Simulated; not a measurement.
# Effective masses and thermopower of ZnSe under load (space group P6_3mc)

```xyz
4
Lattice="3.9671 0.0000 0.0000 -1.9835 3.4356 0.0000 0.0000 0.0000 6.5954" Properties=species:S:1:pos:R:3 pbc="T T T"
Zn     0.0000     2.2904     0.0097
Zn     1.9835     1.1452     3.3074
Se     0.0000     2.2904     2.4636
Se     1.9835     1.1452     5.7613
```

Calculation: PBEsol with spin-orbit coupling, rigid bands (plane waves, PAW). Condition of this run: uniaxial stress zz = -1 GPa (compression positive) (the target of the relaxation). How the cell was made: cell and atoms relaxed with PBEsol, then loaded as said.

```yaml
band_gap: 1.10 eV
electron conductivity mass (300 K, dilute): 0.107 (x), 0.107 (y), 0.094 (z) mₑ
hole conductivity mass (300 K, dilute): 0.52 (x), 0.52 (y), 1.43 (z) mₑ
effective density of states N_c (300 K): 7.8e17 cm⁻³
effective density of states N_v (300 K): 1.2e19 cm⁻³
density_of_states_mass_electrons: 0.099 mₑ
density_of_states_mass_holes: 0.59 mₑ
Seebeck coefficient, n-type 1e19 cm⁻³, 300 K: -66 μV/K
Seebeck coefficient, p-type 1e19 cm⁻³, 300 K: 258 μV/K
best p-type power factor at 300 K for τ = 10 fs (best axis; densities from 1e16 to 1e21 cm⁻³ tried, whether or not they can be reached): 5.1 μW/(cm·K²) at 3e20 cm⁻³
```

Rigid bands; masses and Seebeck coefficients take one relaxation time τ for all states and one kind of carrier; polarons and phonon drag are left out.
